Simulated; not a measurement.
ZnTe under load (space group R3m), PBEsol with spin-orbit coupling, rigid bands. Condition of this run: uniaxial stress along [111] of -2 GPa (compression positive) (the target of the relaxation). Band gap 0.80 eV, N_c = 5.52e17 cm⁻³ and N_v = 4.56e18 cm⁻³ at 300 K, direction-averaged conductivity masses of 0.0832 mₑ (electrons) and 0.298 mₑ (holes). Take k_BT = 0.02585 eV.

**Question.** What thermal injection velocity √(2k_BT/πm) limits a ballistic channel?

**Answer.** 1.87e7 cm/s for electrons and 9.86e6 cm/s for holes, a ratio of √(m_h/m_e) = 1.89, for dilute carriers and direction-averaged masses. Under this tension holes are much heavier along [111] than across it, so their velocity in a real channel depends on its direction.

**Question.** What built-in voltage has an abrupt junction with N_A = 1e16 and N_D = 1e17 cm⁻³, all dopants ionised?

**Answer.** V_bi = E_g/e − (k_BT/e) ln(N_c N_v/(N_A N_D)) = 0.80 − 0.02585 × 7.83 = 0.60 V, for the computed gap.

**Question.** Find the intrinsic carrier density and the intrinsic Fermi level.

**Answer.** n_i = √(N_c N_v) exp(−E_g/2k_BT) = 1.59e18 × exp(−15.47) = 3.0e11 cm⁻³. The level lies (k_BT/2) ln(N_v/N_c) = 27 meV from mid-gap (positive towards the conduction band). Each 0.1 eV added to the gap lowers n_i by a factor of 6.9.

Rigid bands with the computed gap, which PBEsol puts far below the measured one of ZnTe, so that n_i comes out far too high and V_bi too low; masses take one relaxation time for all states.
